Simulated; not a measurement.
**LaFeO3: response to strain**

Start from LaFeO$_{3}$ in the cubic perovskite structure (space group Pm-3m, No. 221; a = 3.809 Å; ferromagnetic). Axes: x, y, z lie along the cube axes.

Strains are applied to the cell and any free atomic positions relax; under biaxial strain the out-of-plane vector relaxes too.

All numbers come from PBEsol (plane waves to 420 eV, PAW, spin-orbit coupling left out).

Notes on the quantities. pressure: mean of the normal stresses, compression positive.

| change | volume per atom | pressure | space group |
|---|---|---|---|
| base | 11.05 Å³ | 0.0 GPa | Pm-3m (No. 221) |
| biaxial strain +3.38 %, plane normal [110], relaxed out of plane | 11.49 Å³ | -6.6 GPa | Cmmm (No. 65) |
| isotropic strain −0.92 % | 10.75 Å³ | 4.8 GPa | Pm-3m (No. 221) |
| uniaxial strain ε_xx = −2.15 % | 10.81 Å³ | 3.8 GPa | P4/mmm (No. 123) |
| tensor shear ε_xz = −2.66 % | 11.04 Å³ | 0.3 GPa | Cmmm (No. 65) |

Without a gap, meshes like the base's 12×12×12 leave anisotropic stresses uncertain by several tenths of a GPa, and small strain energies with them. Whether these cells are dynamically stable was not tested. No Hubbard U is applied and the magnetic state is the run's own (LaFeO3 ferromagnetic); small cells can't hold the antiferromagnetic order that many such compounds have, so gaps and moments can be off. Many cubic perovskites are stable only at high temperature; tilts and polar distortions were not tested. In its common phase, real LaFeO3 is an antiferromagnetic insulator at low temperature.

The program is an electronic-structure code.
